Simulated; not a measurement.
System: HgF (I4/mmm, No. 139; cell taken from a computed entry). Method: PBE0 (PAW).

Settings: plane-wave cutoff 500 eV, 8×8×8 k mesh, gaussian smearing 0.02 eV, scalar-relativistic PAW data made under PBE.

Cell (relaxed with r²SCAN):

```yaml
crystal:
  lattice:
    - [-1.83599, 1.83599, 5.48449]
    - [1.83599, -1.83599, 5.48449]
    - [1.83599, 1.83599, -5.48449]
  atoms:
    - { symbol: Hg, position: [0.88444, 0.88444, 0.00000] }
    - { symbol: Hg, position: [0.11556, 0.11556, 0.00000] }
    - { symbol: F, position: [0.68900, 0.68900, 0.00000] }
    - { symbol: F, position: [0.31100, 0.31100, 0.00000] }
```

### Question
Estimate the band gap that the calculation returns.

### Answer

* **band gap**: 2.96 eV (on the SCF k mesh)

Note: cell and atoms aren't relaxed at this level (largest force component 0.08 eV/Å, pressure 1.4 GPa).

Spin–orbit coupling is not included.

The computed numbers hold no vibrational or temperature effects.

Computing time: roughly 7 core-minutes.
